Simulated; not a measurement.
What strain tensor (xx, yy, zz, yz, xz, xy) = (+0.00, +0.49, −2.72, +0.10, −0.27, +2.07) % does to MnO

Base system: MnO in the rock salt structure (space group Fm-3m, No. 225; a = 4.4388 Å; ferromagnetic; relaxed with 0.1 eV smearing). Axes: x, y, z lie along the cube axes.

It is then changed as follows: the symmetric strain tensor [0.0000 0.0207 -0.0027; 0.0207 0.0049 0.0010; -0.0027 0.0010 -0.0272], atoms relaxed at fixed cell.

Calculations: PBE, without spin-orbit coupling. Γ-centred 22×22×22 mesh, Fermi–Dirac width 0.1 eV.

The volume per atom falls by 0.25 Å³ (10.93 Å³ → 10.68 Å³) and the space group becomes P-1 (No. 2) (base: Fm-3m (No. 225)). The shortest interatomic distance decreases by 0.060 Å to 2.159 Å and the energy rises by 5.7 meV/atom. The pressure goes from zero to 2.7 GPa and the band gap remains zero. The magnetic state remains ferromagnetic and the largest site moment falls by 0.1 μB, from 4.0 μB to 3.9 μB. The stress (xx, yy, zz, yz, xz, xy; compression positive) is (2.5, 2.6, 2.9, -0.1, 0.4, -2.5) GPa.

Final structure:

```
CELL_PARAMETERS angstrom
      0.03984     2.23259     2.16135
      2.21328     0.04827     2.15292
      2.26533     2.27620    -0.00377
ATOMIC_POSITIONS crystal
  O  0.00000 0.00000 0.00000
  Mn 0.50000 0.50000 0.50000
```

Site moments (μB): O 0.2, Mn 3.9.

Relaxations keep the symmetry of their start, so a distortion to a lower symmetry or another phase is not found. No Hubbard U is applied, and the spin state is the run's own (MnO ferromagnetic); such oxides and halides can in reality be antiferromagnetic insulators.
